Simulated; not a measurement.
Start of a relaxation of (GaP)1/(GaAs)11 zinc blende (111) superlattice on GaP:

```xyz
24
Lattice="3.8935 0.0000 0.0000 -1.9468 3.3719 0.0000 0.0000 0.0000 40.7349" Properties=species:S:1:pos:R:3 pbc="T T T"
Ga     0.0000     0.0000     0.0000
P      0.0000     0.0000     2.3841
Ga     0.0000     2.2479     3.1788
As     0.0000     2.2479     5.7394
Ga     1.9467     1.1240     6.5930
As     1.9467     1.1240     9.1537
Ga     0.0000     0.0000    10.0072
As     0.0000     0.0000    12.5678
Ga     0.0000     2.2479    13.4214
As     0.0000     2.2479    15.9820
Ga     1.9467     1.1240    16.8356
As     1.9467     1.1240    19.3962
Ga     0.0000     0.0000    20.2498
As     0.0000     0.0000    22.8104
Ga     0.0000     2.2479    23.6640
As     0.0000     2.2479    26.2246
Ga     1.9467     1.1240    27.0782
As     1.9467     1.1240    29.6388
Ga     0.0000     0.0000    30.4924
As     0.0000     0.0000    33.0530
Ga     0.0000     2.2479    33.9066
As     0.0000     2.2479    36.4672
Ga     1.9467     1.1240    37.3207
As     1.9467     1.1240    39.8814
```

Method: PBE (plane waves to 420 eV, PAW). Scalar-relativistic, without spin–orbit coupling. Its k-point mesh 9×9×1, Fermi–Dirac width 0.01 eV.

Held fixed: cell quantities a, b, angles; free forces relaxed under 0.02 eV/Å.

What does it relax into, and how much energy is released?

The energy falls by 0.222 eV, and the end has space group P3m1, which the start had and the run cannot lower.

```xyz
24
Lattice="3.8935 0.0000 0.0000 -1.9468 3.3719 0.0000 0.0000 0.0000 40.3372" Properties=species:S:1:pos:R:3 pbc="T T T"
Ga     0.0000     0.0000     0.0112
P      0.0000     0.0000     2.3944
Ga     0.0000     2.2479     3.1855
As     0.0000     2.2479     5.6673
Ga     1.9468     1.1240     6.5682
As     1.9468     1.1240     9.0437
Ga     0.0000     0.0000     9.9453
As     0.0000     0.0000    12.4215
Ga     0.0000     2.2479    13.3235
As     0.0000     2.2479    15.7997
Ga     1.9468     1.1240    16.7017
As     1.9468     1.1240    19.1779
Ga     0.0000     0.0000    20.0799
As     0.0000     0.0000    22.5561
Ga     0.0000     2.2479    23.4581
As     0.0000     2.2479    25.9344
Ga     1.9468     1.1240    26.8363
As     1.9468     1.1240    29.3126
Ga     0.0000     0.0000    30.2145
As     0.0000     0.0000    32.6907
Ga     0.0000     2.2479    33.5926
As     0.0000     2.2479    36.0685
Ga     1.9468     1.1240    36.9700
As     1.9468     1.1240    39.4446
```
